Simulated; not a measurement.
The reference is YN in the rock salt structure (space group Fm-3m, No. 225).

```
YN
1.0
    0.00000     2.42806     2.42806
    2.42806     0.00000     2.42806
    2.42806     2.42806     0.00000
Y N
1 1
Direct
  0.50000   0.50000   0.50000
  0.00000   0.00000   0.00000
```

Cartesian axes are those of the cell as printed.

Method: PBEsol, no SOC.

Before the change:

```
Quantity                        Result
-----------------------------  -------
Shortest interatomic distance  2.428 Å
Band gap                       0.08 eV
```

The change: a pure shear with ε_yz = ε_zy = -0.0296; the atoms relax in the strained cell.

Task: What happens to the shortest interatomic distance, band gap and energy relative to the base?

Result: The shortest interatomic distance remains 2.428 Å; the band gap goes from 0.08 eV to zero; the energy rises by 20 meV/atom.

The mesh was chosen for an insulator and is coarse for the gapless case. Stability against distortions was not tested. The base started in Pnma and relaxed to Fm-3m at this level. The final runs are not spin-polarised. A zero or small gap of YN can be the functional's error rather than a property of the material.
